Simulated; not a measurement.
This concerns the energy of one spin order of SrVHO2 (P4/mmm) over another. The value is E(A) − E(B), in meV per atom.

A: SrVHO2 (P4/mmm), 10 atoms in the cell; this is a structure built by hand that this text hasn't matched to a measured one; metallic (partly filled levels) with PBE; spin state with PBE: moments up on 1 and down on 1 atoms, net moment 0.0 μB a cell, k-point mesh 8×8×8 on the run's own vectors.
```xyz
10
Lattice="2.7782 2.7782 -3.6849 -2.7782 2.7782 3.6849 2.7782 -2.7782 3.6849" Properties=species:S:1:pos:R:3 pbc="T T T"
Sr     0.0000     2.7782     1.8425
V      0.0000     0.0000     0.0000
O      1.3891     1.3891     0.0000
O      1.3891    -1.3891     3.6849
H      0.0000     0.0000     1.8425
Sr     2.7782     0.0000     1.8425
V      0.0000     0.0000     3.6849
O      1.3891     1.3891     3.6849
O      1.3891     4.1673     0.0000
H      0.0000     0.0000     5.5274
```
Directions of the spins with PBE, in the order of the atoms (0 for none): 0 + 0 0 0 0 - 0 0 0.

B: SrVHO2 (P4/mmm), 5 atoms in the cell; this is a structure built by hand that this text hasn't matched to a measured one; metallic (partly filled levels) with PBE; spin state with PBE: net moment 1.9 μB a cell, k-point mesh 10×8×8 on the run's own vectors.
```xyz
5
Lattice="0.0000 0.0000 3.7061 3.9408 0.0000 0.0000 0.0000 3.9408 0.0000" Properties=species:S:1:pos:R:3 pbc="T T T"
Sr     1.9704     1.9704     1.8531
V      0.0000     0.0000     0.0000
O      1.9704     0.0000     0.0000
O      0.0000     1.9704     0.0000
H      0.0000     0.0000     1.8531
```

Computed with an electronic-structure code (plane waves, PAW), the program's default PAW set, cutoff 420 eV, 500 eV for r2SCAN. The structures are at rest with PBE; other levels are single points on them. HSE06 runs on coarser k-point meshes, mended by the PBE difference between the two meshes. Neutral cells; Fermi-Dirac smearing of at most 0.05 eV in the solids, energies taken to zero width. The lattices are those relaxed with PBE, so at other levels the solids can be strained, which adds to the spread. A dispersion term (D3(BJ), or D4 for r2SCAN) was computed beside these levels and is taken off wherever the name lacks it. Nuclei at rest; no vibrational terms. The structures are the rest points that the relaxations reached, not proven lowest. No Hubbard U is applied. Spin states are those reached from the starting moments, not proven ground states. The state moves with the level: A is free of partly filled levels with HSE06 but metallic or partly filled with PBE; B is free of partly filled levels with HSE06 but metallic or partly filled with PBE.

Task: What value does r2SCAN give?

Result: -32 meV/atom for A less B, so antiparallel moments (A) lies lower.

Task: How does the value move with the functional?

Result: 
```
Functional  value (meV/atom)  less r2SCAN
----------  ----------------  -----------
HSE06                    -37           -5
```

The levels span 5 meV/atom, from HSE06 (-37) to r2SCAN (-32).

The program is a quantum-chemistry and plane-wave code.
